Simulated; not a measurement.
**Response to strain in tetragonal I4/mmm La3Ni2O7**

The parent structure is La₃Ni₂O₇ (space group I4/mmm, No. 139; a = 3.8430 Å, c = 20.3309 Å; non-magnetic; the bilayer Ruddlesden–Popper structure without octahedral tilts, known under high pressure and here relaxed at zero pressure, where the real compound is orthorhombic with tilted octahedra). Axes: x, y, z lie along a, b, c of the conventional cell.

Strains are applied to the cell and any free atomic positions relax; under biaxial strain the out-of-plane vector relaxes too.

Levels (PAW): PBE (420 eV, spin-orbit coupling left out); PBEsol (420 eV, no spin-orbit coupling).

The base cell above is that of PBE; each level relaxes its own structures.

Notes on the quantities. energy relative to the base: free energy F.

| case | energy relative to the base, PBE | energy relative to the base, PBEsol |
|---|---|---|
| biaxial strain +1.25 %, plane normal [001], relaxed out of plane | +3.0 meV/atom | +3.3 meV/atom |
| biaxial strain +3.83 %, plane normal [001], relaxed out of plane | +26 meV/atom | +29 meV/atom |
| isotropic strain +0.36 % | +0.7 meV/atom | +0.8 meV/atom |
| uniaxial strain ε_xx = +1.32 % | +1.9 meV/atom | +2.1 meV/atom |

The two levels differ by at most about 2.5 meV/atom. They put the cases in the same order.

Without a gap, meshes like the base's 12×12×12 leave anisotropic stresses uncertain by several tenths of a GPa, and small strain energies with them. No phonon test of stability was made. Starting moments died away, wholly or in part, for the base; another magnetic solution may exist. No Hubbard U is applied and the magnetic state is the run's own (La3Ni2O7 not spin-polarised; La3Ni2O7 non-magnetic); other magnetic orders, which need larger cells, were not tried and can change the gap. The final runs are not spin-polarised. An odd electron count without spin: La3Ni2O7.
